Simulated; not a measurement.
BaO: biaxial strain −0.68 %, plane normal [001], relaxed out of plane

The parent structure is BaO in the rock salt structure (space group Fm-3m, No. 225; a = 5.573 Å). Axes: x, y, z lie along the cube axes.

It is then changed as follows: compressive biaxial strain of 0.68 % in the plane normal to [001], as in epitaxy on a mismatched substrate; the out-of-plane cell vector and the atoms relax.

Level of theory: plane-wave PAW DFT at the PBE level (unnamed code 420 eV), scalar-relativistic without spin-orbit coupling. Settings: 10×10×10 k-points, 0.05 eV Fermi–Dirac smearing.

Volume per atom: 21.47 Å³ (base 21.64 Å³)
Space group: I4/mmm (No. 139) (base Fm-3m (No. 225))
Shortest interatomic distance: 2.768 Å (base 2.787 Å)
Energy relative to the base (free energy F): +0.8 meV/atom
Band gap: 2.04 eV (base 2.10 eV)
Gap character: direct at X
Electron mass: 1.2 mₑ along k, 0.40 mₑ across (at X) (base 1.2 mₑ along k, 0.40 mₑ across (at X))
Valley order (the lowest conduction-band minima on the path, energy above the VBM, named in the base's zone): X along [100] 2.04 eV; X along [001] 2.08 eV; Γ 3.52 eV (base X along ⟨100⟩ 2.10 eV; Γ 3.52 eV)
Out-of-plane strain: +0.55 %
Mean in-plane stress (compression positive): +0.9 GPa

Masses are band curvatures over ±0.01 Å⁻¹ around the edge. Along k means along the line from Γ to the band edge. No phonon test of stability was made. k-point labels follow each cell's own Brillouin zone.
